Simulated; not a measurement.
**CsSnI3, response to strain**

Consider CsSnI3 in the cubic perovskite structure (space group Pm-3m, No. 221; a = 6.131 Å). Axes: x, y, z lie along the cube axes.

Strains are applied to the cell and any free atomic positions relax; under biaxial strain the out-of-plane vector relaxes too.

Method: PBEsol, no spin-orbit coupling.

Notes on the quantities. energy relative to the base: free energy F; pressure: mean of the normal stresses, compression positive.

```tsv
change	energy relative to the base	pressure	shortest interatomic distance
base	0 meV/atom	0.0 GPa	3.065 Å
biaxial strain −2.50 %, plane normal [111], relaxed out of plane	?	0.4 GPa	?
biaxial strain −2.00 %, plane normal [111], relaxed out of plane	+2.4 meV/atom	?	3.052 Å
biaxial strain −1.50 %, plane normal [111], relaxed out of plane	+1.3 meV/atom	0.2 GPa	3.054 Å
```

Problem. Some entries are withheld; estimate them.

Solution. 
- biaxial strain −2.50 %, plane normal [111], relaxed out of plane, energy relative to the base: +3.8 meV/atom
- biaxial strain −2.50 %, plane normal [111], relaxed out of plane, shortest interatomic distance: 3.048 Å
- biaxial strain −2.00 %, plane normal [111], relaxed out of plane, pressure: 0.3 GPa

Stability against distortions was not tested. All final runs are without spin polarisation. Many cubic perovskites are stable only at high temperature; tilts and polar distortions were not tested.
